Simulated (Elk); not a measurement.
# Several settings converged on Bi (R-3m, 2 atoms in the cell)

```
CELL_PARAMETERS angstrom
      4.14499    -2.26363     0.00000
      4.14499     2.26363     0.00000
      2.90880     0.00000     3.72073
ATOMIC_POSITIONS crystal
  Bi 0.23824 0.23824 0.23824
  Bi 0.76600 0.76600 0.76600
```

Base method: Elk 10.2.4 with PBEsol, all-electron FP-LAPW, Elk's shipped species files, APW+lo basis with extra local orbitals.

Base settings: xctype = 22; rgkmax = 8; swidth = 0.00367493 Ha; ngridk = 4 4 4; tforce = true; gmaxvr = 18 1/bohr; lmaxapw = 10; lmaxo = 8; nxlo = 2; lorbcnd = true.

Core times come from one kind of shared machine, to one figure; runs under 30 s give none.

**Shifted k-point meshes**

In this ladder: vkloff = 0.5 0.5 0.5.

Only quantities that move along the ladder and can be compared are tabulated.

| ngridk | free energy less the last step's (meV/atom) | core time / last (rough) |
|---|---|---|
| 2 2 2 | -281.11 | – |
| 4 4 4 | -21.03 | 0.2 |
| 6 6 6 | -14.60 | 0.3 |
| 8 8 8 | -6.17 | 0.4 |
| 12 12 12 | 0.00 | 1 |

Coarsest ngridk that holds the free energy within 5 meV/atom: not settled: the last two steps still differ by 6.2 meV/atom, over half the tolerance, so the ladder does not show it.

**The k-point mesh at a smearing width of 0.3 eV**

In this ladder: swidth = 0.0110248 Ha.

Only quantities that move along the ladder and can be compared are tabulated.

| ngridk | free energy less the last step's (meV/atom) | core time / last (rough) |
|---|---|---|
| 3 3 3 | -50.44 | – |
| 5 5 5 | -14.06 | 0.2 |
| 10 10 10 | -0.59 | 0.6 |
| 12 12 12 | 0.00 | 1 |

Coarsest ngridk that holds the free energy within 5 meV/atom of the last step, with all finer ones: 10 10 10; the step before is off by 14 meV/atom.

**The width of Methfessel-Paxton smearing**

In this ladder: ngridk = 7 7 7; stype = 1.

Only quantities that move along the ladder and can be compared are tabulated.

```csv
swidth,total energy (no entropy term) less the last step's (meV/atom),core time / last (rough)
0.0367493 Ha,-27.87,0.9
0.0110248 Ha,-1.39,1
0.00367493 Ha,-0.19,0.7
0.000734986 Ha,0.02,1
0.000367493 Ha,0.00,1
```

Widest swidth that holds the total energy (no entropy term) within 1 meV/atom of the last step, with all finer ones: 0.00367493 Ha; the step before is off by 1.4 meV/atom.

On the base run: the starting cell has typed, rounded lattice constants, without a prior relaxation at this level. Its lattice was rescaled by up to half a per cent. One atom was moved a little off its site on purpose. Values depend on the basis (sphere radii, cutoffs, local orbitals), which need not be converged. Without a gap this mesh is coarse (it stands for a supercell whose shortest vector is 18 Å).
